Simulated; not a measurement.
Adsorption energy and surface dipole of H on the 1x1 (111) surface of fcc Ag, one in a 2x2 cell, started at the site 'hollow Ag-Ag-Ag over Ag at depth 4.7 Å', worked from the runs' numbers; total energies count from the potentials' own zero.

Computed with RPBE, at the PBE geometry (plane waves to 420 eV, PAW).

Set-up: 17 atoms, 7.1 Å thick at the start under the adsorbate (thin: gaps and levels are the slab's own); mesh 6x6x1; 0.1 eV smearing; dipole correction on; single point; on the structure that PBE left under its start's symmetry; no spin, no spin-orbit, no U, no dispersion correction. At the end it is bonded to 3 Ag. In PBE it is, or lies within 0.03 eV of, the lowest of the starts that converged; the order may differ at this level.

| quantity | value |
|---|---|
| slab with the adsorbate | -121590.109 eV |
| clean slab, same cell and mesh | -121574.487 eV |
| reference, ½ H2(g) | -16.036 eV |
| area of the cell | 29.81 Å² |
| change of the step from the bottom to the top vacuum level | 0.089 eV |

### Question
What is the adsorption energy against this reference?

### Answer
E(slab + adsorbate) − E(slab) − E(reference) = 0.41 eV, so in this state the adsorbate is less stable than in the reference, at a coverage of 3.35 a nm².
